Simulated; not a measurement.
Subject: the energy of the free Cr(110) sheet (cell A) over Cr (bcc, Im-3m). Reaction: 2 Cr (bcc) → cell A. A negative value means that the right-hand side lies lower. The value is per atom of the right-hand side.

Cell A: a sheet of composition Cr2 laid out as a (110) plane of Cr (bcc, Im-3m), 2 atoms, oblique cell of 2.85 × 2.47 Å (5.7 Å²), symmetry Cmme within 0.02 Å, 1.8 Å thick under 16 Å of vacuum, in-plane vectors held at the crystal's; planes from bottom to top: Cr × 2; all atoms within 0.5 Å of the crystal's sites, in a cell too small to show a reconstruction; a model cell; spin state with PBE: no moments, k-point mesh 19×22×1.
```
CELL_PARAMETERS angstrom
      2.84844     0.00000     0.00000
      1.42422     2.01415     0.00000
      0.00000     0.00000    18.01415
ATOMIC_POSITIONS crystal
  Cr 0.50000 0.00000 0.45000
  Cr 0.00000 0.00000 0.55000
```

Reference: Cr (bcc, Im-3m), 1 atom in the cell, the relaxed perfect crystal repeated, atoms not moved again; spin state with PBE: no moments, k-point mesh 19×22×22 on the run's own vectors.

Computed with an electronic-structure code (plane waves, PAW), its PAW set soft_1, cutoff 420 eV, 500 eV for r2SCAN. The structures are at rest with PBE, within the held lattices; other levels are single points on them. Neutral cells; Fermi-Dirac smearing of at most 0.10 eV in the solids, energies taken to zero width. The lattices are those relaxed with PBE or held as stated, so at other levels the solids can be strained, which adds to the spread. A dispersion term (D3(BJ), or D4 for r2SCAN) was computed beside these levels and is taken off wherever the name lacks it. No zero-point or thermal terms. Both the sheet and the crystal are non-magnetic here at both levels: parallel starting moments vanished, and antiferromagnetic order, which real Cr has, wasn't tried (the one-atom crystal cell can't hold it). The values are thus for non-magnetic Cr, and magnetic order could shift them. Cell A has symmetry Cmme within 0.02 Å and got no random move, so less symmetric positions, which may lie lower, weren't tried.

### Question
Estimate the value that r2SCAN returns for this input.

### Answer
1223 meV/atom, for 2 Cr (bcc) → cell A.

### Question
What do the other levels give, and how wide is the spread?

### Answer
```
Level  value (meV/atom)  less r2SCAN
-----  ----------------  -----------
PBE                1113         -110
```

The levels shown span 110 meV/atom, from PBE (1113) to r2SCAN (1223).

The program is a code for electronic structure.
